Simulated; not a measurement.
## B6As, response to strain

The reference is B6As (space group R-3m, No. 166; a = 6.1227 Å, c = 11.8439 Å (hexagonal axes); a cell from a computed database, its experimental status unchecked). Axes: x lies along a and z along c of the hexagonal cell.

Strains are applied to the cell and any free atomic positions relax; under biaxial strain the out-of-plane vector relaxes too; under stress the whole cell relaxes.

The values are results of PBEsol, PAW, 420 eV (no spin-orbit coupling), not measurements.

Notes on the quantities. in-plane stress: mean in-plane stress (compression positive). gap character: valence-band top → conduction-band bottom, on the k-points sampled; in the base the top lies only about 4 meV above the level at Γ.

```csv
case,gap character,smallest direct gap,in-plane stress
base,"indirect, between Γ and L → L",2.65 eV,–
"biaxial strain −3.51 %, plane normal [001], relaxed out of plane","indirect, F–Γ (71 % along) → L",2.82 eV,+20.6 GPa
"biaxial strain −1.24 %, plane normal [001], relaxed out of plane",___,___,___
"biaxial strain +0.28 %, plane normal [001], relaxed out of plane","indirect, Γ → L",2.64 eV,-1.4 GPa
"uniaxial stress, 5 GPa compression along z","indirect, Γ → L",2.62 eV,–
```

What belongs in the blanks?


- biaxial strain −1.24 %, plane normal [001], relaxed out of plane, gap character: indirect, between Γ and L → L
- biaxial strain −1.24 %, plane normal [001], relaxed out of plane, smallest direct gap: 2.70 eV
- biaxial strain −1.24 %, plane normal [001], relaxed out of plane, in-plane stress: +6.7 GPa

Stability under load was not tested beyond the relaxation.
